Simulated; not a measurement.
Consider Re in the hcp (Mg type) structure (space group P6_3/mmc, No. 194; relaxed with 0.1 eV smearing).

```
CELL_PARAMETERS angstrom
      2.77642     0.00000     0.00000
     -1.38821     2.40445     0.00000
      0.00000     0.00000     4.48093
ATOMIC_POSITIONS crystal
  Re 0.66667 0.33333 0.75000
  Re 0.33333 0.66667 0.25000
```

Cartesian axes are those of the cell as printed.

Method: PBE (plane waves to 420 eV, PAW, no spin-orbit coupling).

Base values:

- Shortest interatomic distance = 2.755 Å

One thing is altered: tensor shear ε_xz = +0.86 % (engineering shear γ = 0.0172), atoms relaxed at fixed cell.

**Question.** What happens to the stress?

**Answer.** The stress (xx, yy, zz, yz, xz, xy; compression positive) amounts to (0.0, 0.1, 0.1, 0.0, -2.8, 0.0) GPa.

**Question.** What does the calculation give for the shortest interatomic distance after the change?

**Answer.** The shortest interatomic distance falls by 0.0194 Å, from 2.755 Å to 2.735 Å.

**Question.** Predict the new energy relative to the base.

**Answer.** The energy goes up by 2.2 meV/atom.

The cells carry an imposed strain or load. Whether these cells are dynamically stable was not tested. The final runs are not spin-polarised.

The program is a first-principles code.
